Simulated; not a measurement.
Polymorphs of TiAl₃, r2SCAN, rigid bands; geometry: cell and atoms relaxed with PBEsol.
- I4/mmm, primitive cell of 4: a = b = c = 5.0544 Å, α = β = 135.63°, γ = 64.56°
- Pmm2, primitive cell of 4: a = 2.778 Å, b = 4.676 Å, c = 4.895 Å, α = β = γ = 90.00°

| Space group | volume per atom (Å³) | density of states at the Fermi level per atom | Drude plasma energy | root-mean-square Fermi velocity |
|---|---|---|---|---|
| I4/mmm | 15.6 | 0.39 states/eV | 4.4 eV | ___ |
| Pmm2 | 15.9 | 0.61 states/eV | ___ | 5.7 ×10⁵ m/s |

Complete the blanks.


- I4/mmm, root-mean-square Fermi velocity: 5.5 ×10⁵ m/s
- Pmm2, Drude plasma energy: 5.7 eV

Metals at this level; values at 300 K, both spins, means over directions. As a rough test of the mesh, the product of resistivity and mean free path from every second k point differs by up to 3 %. Spin-orbit coupling is left out.

Computed structure with no diffraction record at hand here (it may be known, metastable or hypothetical): TiAl3 (I4/mmm), TiAl3 (Pmm2).
